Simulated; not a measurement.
Start of a relaxation of zinc blende AlSb, (110) cell, strained to MgSe (held in plane at the lattice of MgSe):

```
CELL_PARAMETERS angstrom
      4.23930     0.00000     0.00000
      0.00000     5.99490     0.00000
      0.00000     0.00000     4.51556
ATOMIC_POSITIONS crystal
  Al 0.00000 0.00000 0.00000
  Sb 0.50000 0.25000 0.00000
  Al 0.50000 0.50000 0.50000
  Sb 0.00000 0.75000 0.50000
```

Calculation: PBE (plane waves to 420 eV, PAW). Spin–orbit coupling is left out. Its k-point mesh 7×5×7, Fermi–Dirac width 0.01 eV.

Held fixed: cell quantities a, b, angles; free forces relaxed under 0.01 eV/Å.

Q: What does it relax into, and how much energy is released?

A: The energy falls by 0.035 eV, and the end has space group Imm2, which the start had and the run cannot lower.

```
CELL_PARAMETERS angstrom
      4.23930     0.00000     0.00000
      0.00000     5.99490     0.00000
      0.00000     0.00000     4.51645
ATOMIC_POSITIONS crystal
  Al 0.00000 0.99455 0.00000
  Sb 0.50000 0.25545 0.00000
  Al 0.50000 0.49455 0.50000
  Sb 0.00000 0.75545 0.50000
```
